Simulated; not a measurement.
CsCl-type RuAl, treated with LDA (PAW).

Run with plane-wave cutoff 520 eV, 22×22×22 k mesh, Fermi–Dirac smearing of 0.061 eV width, no spin polarisation, scalar-relativistic PAW data made under PBE.

Computed at the level's own relaxed cell.

Hill averages of the elastic tensor: K = 231.9 GPa, G = 119.4 GPa. Volume 12.883 Å³/atom, mean atomic mass 64.026 u.

Question: Work out the density, the sound velocities of a polycrystal and the elastic Debye temperature, and Pugh's ratio at this level.

Answer: ρ = 1.66054 × 64.026/12.883 = 8.253 g/cm³. v_l = √[(K + 4G/3)/ρ] = 6.884 km/s and v_t = √(G/ρ) = 3.804 km/s. The mean follows from 3/v_m³ = 1/v_l³ + 2/v_t³: v_m = 4.239 km/s. Θ_D = (ħ/k_B) v_m (6π²/V)^(1/3) = 76.38 K Å s/km × 4.239 × 1.6627 Å⁻¹ = 538 K, counting all atoms of the cell. K/G = 1.94, to be set beside Pugh's rough bound of 1.75 between brittle and ductile metals.

The program is a code for electronic structure.
